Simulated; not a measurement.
**What uniaxial strain ε_zz = +3.00 % does to MgSe**

The reference is MgSe in the rock salt structure (space group Fm-3m, No. 225; a = 5.4496 Å). Axes: x, y, z lie along the cube axes.

Modification: uniaxial strain ε_zz = +3.00 %, all other strain components held at zero; the atoms relax in the strained cell.

Level of theory: DFT with PBEsol, PAW potentials and a 420 eV plane-wave cutoff, scalar-relativistic without spin-orbit coupling. Γ-centred 10×10×10 mesh, Fermi–Dirac width 0.05 eV.

| quantity | base | changed | shift |
|---|---|---|---|
| volume per atom | 20.23 Å³ | 20.84 Å³ | +0.61 Å³ |
| space group | Fm-3m (No. 225) | I4/mmm (No. 139) | – |
| shortest interatomic distance | 2.725 Å | 2.725 Å | 0.000 Å |
| energy relative to the base (free energy F) | 0 meV/atom | +6.4 meV/atom | +6.4 meV/atom |
| pressure (mean of the normal stresses, compression positive) | 0.00 GPa | -1.69 GPa | -1.696 GPa |
| band gap | 1.78 eV | 1.60 eV | -0.174 eV |
| gap character | – | indirect, Γ → X | – |
| smallest direct gap | 2.50 eV | 2.22 eV | -0.28 eV |
| electron mass | 0.49 mₑ along k, 0.23 mₑ across (at X) | 0.47 mₑ along k, 0.24 mₑ across (at X) | – |
| hole mass | – | 0.14 mₑ along z, 0.83 mₑ across (at Γ) | – |
| valence-band top at Γ (three highest levels, from the VBM) | 0.00, 0.00, 0.00 eV | 0.00, -0.14, -0.14 eV | – |
| valley order (the lowest conduction-band minima on the path, energy above the VBM, named in the base's zone) | X along ⟨100⟩ 1.78 eV; Γ 2.50 eV | X along [100] 1.60 eV; X along [001] 1.74 eV; Γ 2.22 eV | – |
| stress (xx, yy, zz, yz, xz, xy; compression positive) | – | (-0.95, -0.95, -3.19, 0.00, 0.00, 0.00) GPa | – |

Masses are band curvatures over ±0.01 Å⁻¹ around the edge. Along k means along the line from Γ to the band edge. No phonon test of stability was made. k-point labels follow each cell's own Brillouin zone.
